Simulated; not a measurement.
Consider this model of amorphous Zr26O54 on rock-salt TiN (111). The frame is taken from a snapshot of dynamics held at 300 K (mean kinetic temperature of the stretch 329 K), run with the CHGNet potential and a short-range wall. O and N atoms were pushed apart under 1.9 Å during the dynamics, to hinder bonds among them. The film was packed at a set density and make-up, and crystal atoms are held in the hot stages. The stretch lasted under a few ps.

```yaml
crystal:
  lattice:
    - [9.00904, 0.00000, 0.00000]
    - [0.00000, 10.40274, 0.00000]
    - [0.00000, 0.00000, 19.39776]
  atoms:
    - { symbol: N, position: [0.16202, 0.06933, 0.02212] }
    - { symbol: N, position: [0.99282, 0.34688, 0.01698] }
    - { symbol: N, position: [0.17795, 0.60185, 0.00849] }
    - { symbol: N, position: [0.98947, 0.83397, 0.01474] }
    - { symbol: N, position: [0.48445, 0.09309, 0.01323] }
    - { symbol: N, position: [0.34553, 0.35045, 0.02553] }
    - { symbol: N, position: [0.49499, 0.60285, 0.02672] }
    - { symbol: N, position: [0.33768, 0.83793, 0.02165] }
    - { symbol: N, position: [0.83160, 0.08661, 0.02021] }
    - { symbol: N, position: [0.66728, 0.32559, 0.01685] }
    - { symbol: N, position: [0.84391, 0.59308, 0.01366] }
    - { symbol: N, position: [0.67594, 0.83017, 0.02684] }
    - { symbol: N, position: [0.00000, 0.00000, 0.14187] }
    - { symbol: N, position: [0.16667, 0.25000, 0.14187] }
    - { symbol: N, position: [0.00000, 0.50000, 0.14187] }
    - { symbol: N, position: [0.16667, 0.75000, 0.14187] }
    - { symbol: N, position: [0.33333, 0.00000, 0.14187] }
    - { symbol: N, position: [0.50000, 0.25000, 0.14187] }
    - { symbol: N, position: [0.33333, 0.50000, 0.14187] }
    - { symbol: N, position: [0.50000, 0.75000, 0.14187] }
    - { symbol: N, position: [0.66666, 0.00000, 0.14187] }
    - { symbol: N, position: [0.83333, 0.25000, 0.14187] }
    - { symbol: N, position: [0.66666, 0.50000, 0.14187] }
    - { symbol: N, position: [0.83333, 0.75000, 0.14187] }
    - { symbol: N, position: [0.16808, 0.41472, 0.26552] }
    - { symbol: N, position: [0.00646, 0.16601, 0.26864] }
    - { symbol: N, position: [0.17156, 0.91840, 0.26748] }
    - { symbol: N, position: [0.99942, 0.65721, 0.27355] }
    - { symbol: N, position: [0.49920, 0.41661, 0.26842] }
    - { symbol: N, position: [0.33186, 0.16585, 0.27407] }
    - { symbol: N, position: [0.49368, 0.92123, 0.27139] }
    - { symbol: N, position: [0.34426, 0.66697, 0.27119] }
    - { symbol: N, position: [0.83173, 0.41491, 0.26289] }
    - { symbol: N, position: [0.64860, 0.16543, 0.26895] }
    - { symbol: N, position: [0.82756, 0.91542, 0.26843] }
    - { symbol: N, position: [0.67055, 0.67155, 0.26287] }
    - { symbol: Ti, position: [0.00749, 0.16577, 0.07501] }
    - { symbol: Ti, position: [0.16953, 0.42477, 0.07787] }
    - { symbol: Ti, position: [0.99737, 0.67000, 0.07563] }
    - { symbol: Ti, position: [0.16243, 0.90964, 0.07408] }
    - { symbol: Ti, position: [0.33027, 0.17089, 0.08146] }
    - { symbol: Ti, position: [0.50530, 0.41933, 0.07721] }
    - { symbol: Ti, position: [0.32519, 0.66417, 0.08167] }
    - { symbol: Ti, position: [0.49964, 0.92183, 0.07486] }
    - { symbol: Ti, position: [0.65264, 0.16237, 0.07960] }
    - { symbol: Ti, position: [0.82466, 0.41888, 0.07428] }
    - { symbol: Ti, position: [0.65150, 0.67786, 0.07832] }
    - { symbol: Ti, position: [0.84054, 0.92038, 0.07431] }
    - { symbol: Ti, position: [0.16667, 0.08333, 0.20507] }
    - { symbol: Ti, position: [0.00000, 0.33333, 0.20507] }
    - { symbol: Ti, position: [0.16667, 0.58334, 0.20507] }
    - { symbol: Ti, position: [0.00000, 0.83334, 0.20507] }
    - { symbol: Ti, position: [0.50000, 0.08333, 0.20507] }
    - { symbol: Ti, position: [0.33333, 0.33333, 0.20507] }
    - { symbol: Ti, position: [0.50000, 0.58334, 0.20507] }
    - { symbol: Ti, position: [0.33333, 0.83334, 0.20507] }
    - { symbol: Ti, position: [0.83333, 0.08333, 0.20507] }
    - { symbol: Ti, position: [0.66666, 0.33333, 0.20507] }
    - { symbol: Ti, position: [0.83333, 0.58334, 0.20507] }
    - { symbol: Ti, position: [0.66666, 0.83334, 0.20507] }
    - { symbol: Ti, position: [0.00320, 0.99432, 0.32877] }
    - { symbol: Ti, position: [0.16089, 0.23675, 0.32765] }
    - { symbol: Ti, position: [0.98621, 0.48014, 0.33560] }
    - { symbol: Ti, position: [0.17527, 0.75351, 0.32614] }
    - { symbol: Ti, position: [0.33594, 0.00017, 0.33188] }
    - { symbol: Ti, position: [0.48238, 0.26415, 0.33524] }
    - { symbol: Ti, position: [0.32984, 0.50156, 0.32873] }
    - { symbol: Ti, position: [0.51614, 0.73491, 0.33187] }
    - { symbol: Ti, position: [0.66745, 0.99293, 0.33258] }
    - { symbol: Ti, position: [0.83482, 0.24831, 0.32490] }
    - { symbol: Ti, position: [0.66308, 0.49093, 0.32687] }
    - { symbol: Ti, position: [0.84270, 0.73813, 0.33375] }
    - { symbol: Zr, position: [0.70345, 0.46283, 0.68856] }
    - { symbol: Zr, position: [0.83255, 0.22375, 0.94037] }
    - { symbol: Zr, position: [0.99081, 0.38735, 0.60658] }
    - { symbol: Zr, position: [0.63637, 0.72201, 0.79267] }
    - { symbol: Zr, position: [0.45425, 0.14962, 0.50567] }
    - { symbol: Zr, position: [0.47382, 0.76536, 0.48507] }
    - { symbol: Zr, position: [0.80579, 0.75979, 0.94276] }
    - { symbol: Zr, position: [0.01187, 0.17546, 0.46749] }
    - { symbol: Zr, position: [0.27937, 0.42478, 0.49931] }
    - { symbol: Zr, position: [0.02003, 0.50571, 0.94144] }
    - { symbol: Zr, position: [0.96323, 0.96380, 0.77707] }
    - { symbol: Zr, position: [0.11382, 0.20880, 0.83414] }
    - { symbol: Zr, position: [0.09879, 0.68204, 0.48319] }
    - { symbol: Zr, position: [0.50101, 0.95820, 0.62977] }
    - { symbol: Zr, position: [0.13810, 0.91674, 0.59470] }
    - { symbol: Zr, position: [0.31308, 0.98822, 0.93898] }
    - { symbol: Zr, position: [0.37118, 0.66425, 0.93578] }
    - { symbol: Zr, position: [0.30013, 0.85208, 0.78041] }
    - { symbol: Zr, position: [0.29765, 0.24468, 0.66892] }
    - { symbol: Zr, position: [0.82833, 0.10793, 0.63013] }
    - { symbol: Zr, position: [0.75171, 0.73238, 0.59129] }
    - { symbol: Zr, position: [0.46866, 0.28911, 0.94526] }
    - { symbol: Zr, position: [0.35500, 0.47218, 0.79549] }
    - { symbol: Zr, position: [0.60146, 0.06515, 0.79485] }
    - { symbol: Zr, position: [0.71529, 0.45921, 0.48531] }
    - { symbol: Zr, position: [0.97633, 0.60648, 0.77582] }
    - { symbol: O, position: [0.94476, 0.09380, 0.86271] }
    - { symbol: O, position: [0.05971, 0.22570, 0.65749] }
    - { symbol: O, position: [0.23670, 0.83242, 0.51033] }
    - { symbol: O, position: [0.73540, 0.91221, 0.61908] }
    - { symbol: O, position: [0.00650, 0.80451, 0.39484] }
    - { symbol: O, position: [0.79255, 0.30078, 0.66038] }
    - { symbol: O, position: [0.27753, 0.18330, 0.90376] }
    - { symbol: O, position: [0.80061, 0.07867, 0.73900] }
    - { symbol: O, position: [0.98074, 0.34486, 0.88004] }
    - { symbol: O, position: [0.97948, 0.04699, 0.54827] }
    - { symbol: O, position: [0.98134, 0.75632, 0.57532] }
    - { symbol: O, position: [0.74557, 0.54488, 0.78620] }
    - { symbol: O, position: [0.67531, 0.34651, 0.38804] }
    - { symbol: O, position: [0.83103, 0.56337, 0.39729] }
    - { symbol: O, position: [0.52915, 0.88185, 0.74021] }
    - { symbol: O, position: [0.79144, 0.52055, 0.58663] }
    - { symbol: O, position: [0.58550, 0.71558, 0.89977] }
    - { symbol: O, position: [0.06419, 0.50122, 0.52387] }
    - { symbol: O, position: [0.98818, 0.96480, 0.67562] }
    - { symbol: O, position: [0.01656, 0.32387, 0.39114] }
    - { symbol: O, position: [0.72933, 0.68157, 0.69162] }
    - { symbol: O, position: [0.88463, 0.31529, 0.51334] }
    - { symbol: O, position: [0.15462, 0.07085, 0.38629] }
    - { symbol: O, position: [0.28750, 0.87612, 0.67225] }
    - { symbol: O, position: [0.22438, 0.21419, 0.49806] }
    - { symbol: O, position: [0.07639, 0.78116, 0.77664] }
    - { symbol: O, position: [0.35249, 0.81250, 0.38703] }
    - { symbol: O, position: [0.25365, 0.38006, 0.60493] }
    - { symbol: O, position: [0.39789, 0.66111, 0.77192] }
    - { symbol: O, position: [0.66606, 0.82945, 0.39293] }
    - { symbol: O, position: [0.52572, 0.59034, 0.38545] }
    - { symbol: O, position: [0.32838, 0.60732, 0.50050] }
    - { symbol: O, position: [0.32108, 0.08630, 0.59596] }
    - { symbol: O, position: [0.17671, 0.03225, 0.79402] }
    - { symbol: O, position: [0.43850, 0.46514, 0.88863] }
    - { symbol: O, position: [0.91703, 0.63690, 0.87462] }
    - { symbol: O, position: [0.15322, 0.53307, 0.83477] }
    - { symbol: O, position: [0.50898, 0.76761, 0.58991] }
    - { symbol: O, position: [0.52015, 0.36724, 0.51371] }
    - { symbol: O, position: [0.98988, 0.49319, 0.69420] }
    - { symbol: O, position: [0.65889, 0.64105, 0.49999] }
    - { symbol: O, position: [0.47505, 0.12478, 0.71753] }
    - { symbol: O, position: [0.49355, 0.10147, 0.39934] }
    - { symbol: O, position: [0.34360, 0.35629, 0.39340] }
    - { symbol: O, position: [0.85107, 0.07707, 0.39294] }
    - { symbol: O, position: [0.18591, 0.58118, 0.39168] }
    - { symbol: O, position: [0.22361, 0.31022, 0.75962] }
    - { symbol: O, position: [0.48957, 0.40802, 0.70713] }
    - { symbol: O, position: [0.49084, 0.95758, 0.50794] }
    - { symbol: O, position: [0.77750, 0.86791, 0.82690] }
    - { symbol: O, position: [0.46197, 0.98204, 0.86243] }
    - { symbol: O, position: [0.62094, 0.12830, 0.58484] }
    - { symbol: O, position: [0.25748, 0.81457, 0.88905] }
    - { symbol: O, position: [0.63837, 0.20132, 0.88435] }
```

Level of theory: PBE, scalar-relativistic without spin-orbit coupling (plane waves to 420 eV, PAW). Sampling: a 2×2×1 Γ-centred mesh; Fermi-Dirac width 0.1 eV; no spin polarisation.

Q: What static pressure (without the ions' kinetic part) does the frame have on this sampling and cutoff?

A: -1.62 GPa

Q: Which atoms bear the largest forces, and how large is the r.m.s. force component?

A: Zr88 (2.65 eV/Å along [0.08, 0.10, 0.99]), Ti68 (2.47 eV/Å along [-0.10, 0.76, -0.64]), Ti66 (2.21 eV/Å along [0.78, -0.55, -0.29]), O102 (2.08 eV/Å along [-0.37, 0.91, 0.19]), Ti63 (2.06 eV/Å along [0.46, 0.49, -0.74]), Ti71 (2.01 eV/Å along [0.65, 0.58, -0.49]), Zr84 (2.00 eV/Å along [0.60, 0.29, 0.75]), O144 (1.88 eV/Å along [-1.00, 0.00, -0.04]). The r.m.s. component is 0.66 eV/Å.
